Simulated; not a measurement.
# SnO2, response to strain

Start from SnO$_{2}$ in the rutile structure (space group P4_2/mnm, No. 136).

```
SnO2
1.0
    4.82756     0.00000     0.00000
    0.00000     4.82756     0.00000
    0.00000     0.00000     3.23791
Sn O
2 4
Direct
  0.00000   0.00000   0.00000
  0.50000   0.50000   0.50000
  0.30660   0.30660   0.00000
  0.80660   0.19340   0.50000
  0.19340   0.80660   0.50000
  0.69340   0.69340   0.00000
```

Cartesian axes are those of the cell as printed.

Strains are applied to the cell and any free atomic positions relax; under biaxial strain the out-of-plane vector relaxes too; under stress the whole cell relaxes.

All numbers come from PBE (PAW; 420 eV plane waves; no spin-orbit coupling), earlier PAW set.

Notes on the quantities. electron mass: principal values; pressure: mean of the normal stresses, compression positive.

| case | volume per atom | band gap | electron mass | pressure |
|---|---|---|---|---|
| base | 12.58 Å³ | 0.68 eV | 0.16, 0.17, 0.17 mₑ (at Γ) | 0.01 GPa |
| biaxial strain −2.95 %, plane normal [001], relaxed out of plane | 12.11 Å³ | 0.94 eV | 0.17, 0.17, 0.17 mₑ (at Γ) | 5.73 GPa |
| biaxial strain −2.02 %, plane normal [001], relaxed out of plane | 12.25 Å³ | 0.85 eV | 0.16, 0.17, 0.17 mₑ (at Γ) | 3.81 GPa |
| biaxial strain +1.36 %, plane normal [001], relaxed out of plane | 12.81 Å³ | 0.59 eV | 0.16, 0.17, 0.17 mₑ (at Γ) | -2.24 GPa |
| isotropic strain +6.00 % | 14.98 Å³ | zero | – | -19.4 GPa |
| uniaxial strain ε_yy = +3.37 % | 13.00 Å³ | 0.45 eV | 0.15, 0.16, 0.16 mₑ (at Γ) | -4.78 GPa |
| uniaxial stress, 0.5 GPa compression along z | 12.57 Å³ | 0.70 eV | 0.16, 0.17, 0.17 mₑ (at Γ) | – |

Effective masses come from finite differences of ±0.01 Å⁻¹. Stability under load was not tested beyond the relaxation. The final runs are not spin-polarised. Gaps under 0.05 eV, about the width of the smearing, are given as zero. The zero or small gap of SnO2 under isotropic strain +6.00 % can change with the level of theory.
